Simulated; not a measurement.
Start from Ir in the fcc (Cu type) structure (space group Fm-3m, No. 225; relaxed with 0.1 eV smearing).

```xyz
1
Lattice="0.0000 1.9356 1.9356 1.9356 0.0000 1.9356 1.9356 1.9356 0.0000" Properties=species:S:1:pos:R:3 pbc="T T T"
Ir     0.0000     0.0000     0.0000
```

Cartesian axes are those of the cell as printed.

Method: PBE (PAW, scalar-relativistic without spin-orbit coupling), earlier PAW set.

Before the change:

| Property | Value |
|---|---|
| Pressure | 0.0 GPa |
| Volume per atom | 14.50 Å³ |

One thing is altered: biaxial strain −1.51 %, plane normal [001], relaxed out of plane (Cartesian); in-plane vectors clamped, the third vector and the atoms free.

Predict the new pressure and volume per atom.

The pressure (mean of the normal stresses, compression positive) goes from zero to 6.9 GPa; the volume per atom shrinks by 0.26 Å³ to 14.24 Å³.

Stability against distortions was not tested. The final runs are not spin-polarised.
